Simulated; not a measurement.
Data:

```xyz
2
Lattice="0.0000 2.2082 2.2082 2.2568 0.0000 2.2082 2.2568 2.2082 0.0000" Properties=species:S:1:pos:R:3 pbc="T T T"
N      0.0000     0.0000     0.0000
Ta     2.2568     2.2082     2.2082
```

No spin polarisation.

Method: PBE, no spin-orbit coupling, earlier PAW set. Γ-centred 23×23×23 mesh, Fermi–Dirac width 0.1 eV.

Predict the band gap, pressure and space group.

The band gap is zero. The pressure (mean of the normal stresses, compression positive) comes out as -6.5 GPa and the space group is I4/mmm (No. 139).

The cells carry an imposed strain or load. No phonon test of stability was made. All final runs are without spin polarisation. The cell was made from TaN in the rock salt structure (space group Fm-3m, No. 225) by this change: uniaxial strain ε_xx = +2.20 %. This is not the structure that TaN has at room temperature and ambient pressure.
